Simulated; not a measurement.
A structure of corundum strained to zinc-blende InP (strained as in a stack) off equilibrium:

```yaml
crystal:
  lattice:
    - [4.86632, 0.00000, 0.00000]
    - [-2.43316, 4.21436, 0.00000]
    - [0.00000, 0.00000, 13.04654]
  atoms:
    - { symbol: Al, position: [0.00000, 0.00000, 0.35213] }
    - { symbol: Al, position: [0.66667, 0.33333, 0.18547] }
    - { symbol: Al, position: [0.33333, 0.66667, 0.31453] }
    - { symbol: Al, position: [0.66667, 0.33333, 0.48120] }
    - { symbol: O, position: [0.69380, 0.00000, 0.25000] }
    - { symbol: O, position: [0.30620, 0.30620, 0.25000] }
    - { symbol: O, position: [0.63953, 0.66667, 0.41667] }
    - { symbol: O, position: [0.33333, 0.97286, 0.41667] }
    - { symbol: O, position: [0.02714, 0.36047, 0.41667] }
    - { symbol: O, position: [0.00000, 0.69380, 0.25000] }
    - { symbol: Al, position: [0.66667, 0.33333, 0.68547] }
    - { symbol: Al, position: [0.33333, 0.66667, 0.51880] }
    - { symbol: Al, position: [0.00000, 0.00000, 0.64787] }
    - { symbol: Al, position: [0.33333, 0.66667, 0.81453] }
    - { symbol: O, position: [0.36047, 0.33333, 0.58333] }
    - { symbol: O, position: [0.97286, 0.63953, 0.58333] }
    - { symbol: O, position: [0.30620, 0.00000, 0.75000] }
    - { symbol: O, position: [0.00000, 0.30620, 0.75000] }
    - { symbol: O, position: [0.69381, 0.69380, 0.75000] }
    - { symbol: O, position: [0.66667, 0.02714, 0.58333] }
    - { symbol: Al, position: [0.33333, 0.66667, 0.01880] }
    - { symbol: Al, position: [0.00000, 0.00000, 0.85213] }
    - { symbol: Al, position: [0.66667, 0.33333, 0.98120] }
    - { symbol: Al, position: [0.00000, 0.00000, 0.14787] }
    - { symbol: O, position: [0.02714, 0.66667, 0.91667] }
    - { symbol: O, position: [0.63953, 0.97286, 0.91667] }
    - { symbol: O, position: [0.97286, 0.33333, 0.08333] }
    - { symbol: O, position: [0.66667, 0.63953, 0.08333] }
    - { symbol: O, position: [0.36047, 0.02714, 0.08333] }
    - { symbol: O, position: [0.33333, 0.36047, 0.91667] }
```

Level of theory: PBE (plane waves to 420 eV, PAW). No spin–orbit coupling. Its k-point mesh 7×7×2, Fermi–Dirac width 0.01 eV.

Question: What forces act on the atoms (eV/Å, in the order given), and what is the pressure?

Answer: 
```
atom      Fx      Fy      Fz
----  ------  ------  ------
Al1    0.000   0.000   0.119
Al2    0.000   0.000   0.119
Al3    0.000   0.000  -0.119
Al4    0.000   0.000  -0.119
O5     0.059   0.000   0.000
O6    -0.029  -0.051   0.000
O7    -0.059   0.000   0.000
O8     0.029  -0.051   0.000
O9     0.029   0.051   0.000
O10   -0.029   0.051   0.000
Al11   0.000   0.000   0.119
Al12   0.000   0.000   0.119
Al13   0.000   0.000  -0.119
Al14   0.000   0.000  -0.119
O15    0.059   0.000   0.000
O16   -0.029  -0.051   0.000
O17   -0.059   0.000   0.000
O18    0.029  -0.051   0.000
O19    0.029   0.051   0.000
O20   -0.029   0.051   0.000
Al21   0.000   0.000   0.119
Al22   0.000   0.000   0.119
Al23   0.000   0.000  -0.119
Al24   0.000   0.000  -0.119
O25    0.059   0.000   0.000
O26   -0.029  -0.051   0.000
O27   -0.059   0.000   0.000
O28    0.029  -0.051   0.000
O29    0.029   0.051   0.000
O30   -0.029   0.051   0.000
```

Pressure: -4.15 GPa.
